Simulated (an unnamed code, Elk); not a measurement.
An unnamed-code input for a self-consistent single point of Mg₂ZnO₃ (P-3m1, 6 atoms in the cell) (DFT, PBEsol, plane waves, PAW files made with PBE):

Unnamed-code input:
```yaml
crystal:
  lattice:
    - [2.965504, 0.000000, 0.000000]
    - [-1.482752, 2.568202, 0.000000]
    - [0.000000, 0.000000, 7.238566]
  atoms:
    - { symbol: Mg, position: [0.333333, 0.666667, 0.665800] }
    - { symbol: Mg, position: [0.666667, 0.333333, 0.334200] }
    - { symbol: Zn, position: [0.000000, 0.000000, 0.000000] }
    - { symbol: O, position: [0.333333, 0.666667, 0.172620] }
    - { symbol: O, position: [0.666667, 0.333333, 0.827380] }
    - { symbol: O, position: [0.000000, 0.000000, 0.500000] }
basis:
  ecutwfc: 420.0
kpoints:
  mp_grid: { grid: [10, 10, 4] }
hamiltonian:
  xc: pbesol
  pseudopotentials: { paw: { folder: ./paw }, kind: paw }
scf:
  occupations: { method: fixed }
output:
  forces: true
  eigenvalues: true
  stress: true
```

Task: Write the same calculation as an input for Elk.

Result: One input that does it, except for the stress, which it does not compute (others would too). A very narrow smearing stands in for the fixed occupations:

```
tasks
  0

xctype
  22

tforce
  .true.

rgkmax
  8.0

gmaxvr
  18.0

lmaxapw
  10

lmaxo
  8

nxlo
  2

lorbcnd
  .true.

lradstp
  2

nrmtscf
  2.0

rmtscf
  0.91

lmaxi
  4

stype
  0

swidth
  0.0001

scale
  1.889726125

avec
    2.9655041160   -0.0000000269    0.0000000000
   -1.4827520347    2.5682019130    0.0000000000
    0.0000000000    0.0000000000    7.2385660000

atoms
  3   : nspecies
  'Mg.in'   : spfname
  2   : natoms; atposl, bfcmt below
  0.3333333333  0.6666666667  0.6658000000    0.0 0.0 0.0
  0.6666666667  0.3333333333  0.3342000000    0.0 0.0 0.0
  'Zn.in'   : spfname
  1   : natoms; atposl, bfcmt below
  0.0000000000  0.0000000000  0.0000000000    0.0 0.0 0.0
  'O.in'   : spfname
  3   : natoms; atposl, bfcmt below
  0.3333333333  0.6666666667  0.1726200000    0.0 0.0 0.0
  0.6666666667  0.3333333333  0.8273800000    0.0 0.0 0.0
  0.0000000000  0.0000000000  0.5000000000    0.0 0.0 0.0

ngridk
  10 10 4
```

Basis, cutoffs, solver keys and any potentials are the target program's own. This input uses DFT, PBEsol, all-electron FP-LAPW, Elk's shipped species files, APW+lo basis with extra local orbitals.

The starting cell comes from a database of computed structures (which also holds hypothetical and non-ambient phases and stackings), without a prior relaxation at this level. Its lattice was rescaled by a random factor within 2.5 % of one. For this run, on top of that: lattice scaled by 0.98.
